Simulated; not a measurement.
Functionals compared on the (111)A surface of zinc-blende GaAs, Ga-terminated, 2x2 with 3 OH on 4 top atoms (bottom of the slab: 3 H on 4 bottom sites), in the program (plane waves, PAW). The structure was relaxed with PBE; the other rows are single points on it. Cutoff 420 eV (500 eV for r2SCAN).

Set-up: 41 atoms, 14.8 Å thick at the start with caps and adatoms; mesh 3x3x1; 0.025 eV smearing; dipole correction on; 8 atoms held, the rest relaxed; no symmetry held; no spin, no spin-orbit, no U. It is one candidate, not shown to be the stable structure of the face. These notes are the PBE run's.

| functional | gap of the slab on its k-mesh (eV) | highest filled level below the top vacuum level (eV) | rough cost of the single point |
|---|---|---|---|
| PBE | 0.68 | 5.87 | – |
| r2SCAN | (withheld) | (withheld) | about 10 core-minutes (a rough figure) |

Q: Fill in the missing entries.

A: 
- r2SCAN, gap of the slab on its k-mesh (eV): 1.10
- r2SCAN, highest filled level below the top vacuum level (eV): 6.14

The program is an electronic-structure code.
